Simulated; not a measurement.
Functionals compared on a slab of composition Te2Mo (6 atoms a cell, 4.1 Å from the lowest to the highest atom), built from the crystal Te2Mo of space group 11, at the in-plane lattice given, in the program (plane waves, PAW). The structure was relaxed with PBE; the other rows are single points on it. Cutoff 420 eV (500 eV for r2SCAN).

End structure:

```xyz
6
Lattice="6.3616 0.0000 0.0000 0.0000 3.4804 0.0000 0.0000 0.0000 21.5000" Properties=species:S:1:pos:R:3 pbc="T T T"
Te     0.4975     2.6103     7.9762
Te     5.8544     0.8701    12.1139
Te     3.6248     0.8701     8.5690
Te     2.7271     2.6103    11.5210
Mo     5.2077     2.6103    10.1410
Mo     1.1443     0.8701     9.9491
```

Model: 6-atom slab, 5x9x1 mesh, Fermi-Dirac 0.1 eV, dipole correction, all atoms relaxed; held to the start's symmetry, so lower structures may exist; no spin, no spin-orbit, no U.

```csv
functional,work function of the top face (eV),rough cost of the single point
PBE,4.56,–
r2SCAN,?,around 80 core-seconds (rough)
```

Problem. Complete the blanks.

Solution. 
- r2SCAN, work function of the top face (eV): 4.70

The program is an electronic-structure code.
